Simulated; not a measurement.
Defect migration in zinc-blende AlP: In-vacancy pair (In on one host Al site, one Al site vacant), charge state -3. The step: the In atom itself jumps into the vacancy (In-vacancy distance between ideal sites 3.90 Å throughout); the atom moves 3.59 Å along (0.00, 0.46, 0.46) of the unit cell; the moving atom starts with neighbours P at 2.49, 3 P at 2.57 Å and ends with P at 2.49, 3 P at 2.57 Å. A PBE band (plane-wave PAW, a 2×2×2 k-point mesh shifted by half a step, 64 host sites, 27 SCF runs with any check of the saddle's order, static, no finite-size correction) gives a forward barrier of 1.38 eV. The saddle point's order was not checked, and it lies on a symmetry element of the cell, where a band can be held. The charge state is imposed; whether it is stable for some Fermi level was not computed. Forms of the defect that were not tried may lie lower.

Single points at the band's start and saddle point can refine it. Rough cost of one point, in units of the band's mean SCF on the same machine:

| Level | Cost of one point |
|---|---|
| PBE, a 3×3×3 k-point mesh shifted by half a step | about 4 |
| r2SCAN at 500 eV, a 2×2×2 k-point mesh shifted by half a step | about 2 |

**Question.** Which of these move the barrier by more than 0.1 eV, and how far does each move it?

**Answer.** Not one does. PBE, a 3×3×3 k-point mesh shifted by half a step: 0.00 eV; r2SCAN at 500 eV, a 2×2×2 k-point mesh shifted by half a step: +0.06 eV. Each functional is compared with PBE at the same k-points.

The program is a quantum-chemistry and plane-wave code.
